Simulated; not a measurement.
Model: C(111) 1x1 surface, 12 top atoms, 3 bilayers, bottom bilayer H-capped and fixed, every top atom capped by H; cell 7.5 x 8.7 Å; about 5 Å thick over the host's atoms, 36 atoms held. The numbers are results of PBE-D3(BJ) (plane waves to 420 eV, PAW), not measurements. Sampling: 2x1x1 k points. The slab states were run without spin polarisation. No Hubbard U. Slab thickness, cell and mesh are as stated and are not converged limits. No zero-point or entropy terms are included. Each state was relaxed from one prepared geometry.

One TiF4 a cell is brought to C(111):H. Relaxed result near the molecule:

```csv
atom,x (Å),y (Å),z (Å)
H(15),1.256,2.172,7.816
H(30),-0.001,4.354,7.819
H(31),1.257,6.532,7.818
H(47),3.773,2.175,7.819
H(62),2.516,4.355,7.814
H(94),5.032,4.353,7.818
Ti(a0),2.372,4.098,10.823
F(a1),1.553,5.549,10.240
F(a2),1.527,2.654,10.261
F(a3),2.363,4.101,12.586
F(a4),4.048,4.088,10.262
```

Question: What is the adsorption energy against the free TiF4 and the slab before, and how much of it is dispersion?

Answer: -0.27 eV (negative: bound); the D3 term gives -0.27 eV of it. Its closest contacts to the rest of the cell: F(a2)...H(15) 2.51 Å, F(a1)...H(31) 2.63 Å, F(a4)...H(94) 2.65 Å.

Here TiF4 is the monomer.
